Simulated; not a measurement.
Consider a 20-atom cell of K(Ta,Nb)O3 started in the perovskite structure, site fractions Ta 0.500, Nb 0.500, short-range order -0.33 among the nearest mixed sites (0 is random, a negative value favours unlike neighbours), space group P1 at the end. Its start:…

```
CELL_PARAMETERS angstrom
      4.06187     4.05445     0.00503
     -4.05732     4.04990    -0.00024
      0.00527     0.00478     8.12742
ATOMIC_POSITIONS crystal
  K  0.00947 0.00078 0.00697
  K  0.00916 0.00044 0.50689
  K  0.50746 0.50062 0.00701
  K  0.50750 0.50052 0.50674
  Nb 0.51488 0.99978 0.26305
  Nb 0.51471 0.00037 0.76311
  Ta 0.01353 0.49987 0.25804
  Ta 0.01342 0.50051 0.75806
  O  0.49415 0.00123 0.99773
  O  0.49383 0.00114 0.49763
  O  0.99301 0.50105 0.99824
  O  0.99276 0.50172 0.49820
  O  0.24081 0.74979 0.24846
  O  0.24142 0.74910 0.74886
  O  0.74347 0.25170 0.24873
  O  0.74344 0.25176 0.74857
  O  0.24130 0.25378 0.24855
  O  0.24091 0.25346 0.74874
  O  0.74296 0.75100 0.24919
  O  0.74310 0.75128 0.74925
```

These are PBE (plane waves to 420 eV, PAW) values and carry that method's errors. Scalar-relativistic, without spin–orbit coupling; the runs are not spin-polarised; PBE gaps are too small against experiment. Its k-point mesh 4×4×3, Fermi–Dirac width 0.01 eV.

### Question
Predict the alloy's volume, bond lengths and gap.

### Answer
volume per atom: 13.25 Å³
K–O bonds: 2.862 Å on average, from 2.786 to 2.947 (48)
K–Nb bonds: 3.505 Å on average, from 3.426 to 3.596 (16)
K–Ta bonds: 3.504 Å on average, from 3.455 to 3.567 (16)
Nb–O bonds: 2.029 Å on average, from 1.885 to 2.172 (12)
PBE gap over the mesh and listed points off it: 2.36 eV
